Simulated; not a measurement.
# ZrO2: response to strain

Base system: ZrO2 (space group Pca2_1, No. 29; a = 5.257 Å, b = 5.050 Å, c = 5.070 Å). Axes: x, y, z lie along a, b, c of the conventional cell.

Strains are applied to the cell and any free atomic positions relax; under biaxial strain the out-of-plane vector relaxes too; under stress the whole cell relaxes.

All numbers come from PBEsol (plane waves to 420 eV, PAW, no spin-orbit coupling).

Notes on the quantities. energy relative to the base: free energy F. gap character: band edges were sought on a Γ-centred 5×5×5 mesh and along high-symmetry lines, so k = (0.200, 0.400, 0.400) is the lowest point sampled; the true minimum may lie nearby and shift with strain unseen.

| case | gap character | smallest direct gap | energy relative to the base | volume per atom |
|---|---|---|---|---|
| base | indirect, Γ → k = (0.200, 0.400, 0.400) in the run's primitive reciprocal basis | 3.97 eV | 0 meV/atom | 11.22 Å³ |
| biaxial strain +2.07 %, plane normal [001], relaxed out of plane | indirect, Γ → k = (0.200, 0.400, 0.400) in the reciprocal basis with the base cell's order of axes | 4.00 eV | +12 meV/atom | 11.54 Å³ |
| isotropic strain −2.96 % | direct at Y | – | +62 meV/atom | 10.25 Å³ |
| isotropic strain +1.39 % | indirect, Γ → k = (0.200, 0.400, 0.400) in the run's primitive reciprocal basis | 3.97 eV | +12 meV/atom | 11.69 Å³ |
| isotropic strain +1.68 % | indirect, Γ → k = (0.200, 0.400, 0.400) in the run's primitive reciprocal basis | 3.97 eV | +17 meV/atom | 11.79 Å³ |
| uniaxial stress, 3 GPa compression along x | indirect, Γ → k = (0.200, 0.400, 0.400) in the run's primitive reciprocal basis | 3.97 eV | +1.0 meV/atom | 11.17 Å³ |

Stability under load was not tested beyond the relaxation. This is not the structure that ZrO2 has at room temperature and ambient pressure.

The program is a first-principles code.
